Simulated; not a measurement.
# A computed series for GaN: thickness series

Take GaN in the zinc blende structure (space group F-43m, No. 216; a = 4.5488 Å) as the base. Axes: x, y, z lie along the cube axes.

Free-standing slabs (2 atom(s) a layer) normal to [110] with 15 Å of vacuum; in-plane cell held at bulk.

Levels (PAW, earlier PAW set): PBE (420 eV, without spin-orbit coupling); PBEsol (420 eV, scalar-relativistic without spin-orbit coupling).

The base cell above is that of PBE; each level relaxes its own structures.

```csv
case,"shift of the gap caused by the change, PBE","shift of the gap caused by the change, PBEsol"
1 layer,+0.01 eV,-0.09 eV
2 layers,+0.64 eV,___
3 layers,-0.33 eV,-0.41 eV
4 layers,-0.02 eV,___
5 layers,-0.13 eV,-0.17 eV
6 layers,-0.08 eV,-0.11 eV
7 layers,-0.12 eV,___
```

**Question.** What belongs in the blanks?

**Answer.** 
- 2 layers, shift of the gap caused by the change, PBEsol: +0.58 eV
- 4 layers, shift of the gap caused by the change, PBEsol: -0.06 eV
- 7 layers, shift of the gap caused by the change, PBEsol: -0.15 eV

PBE lies above PBEsol in every row, by 0.03 eV to about 0.1 eV. Near ties aside, they put the cases in the same order.

No phonon test of stability was made. This is not the structure that GaN has at room temperature and ambient pressure.
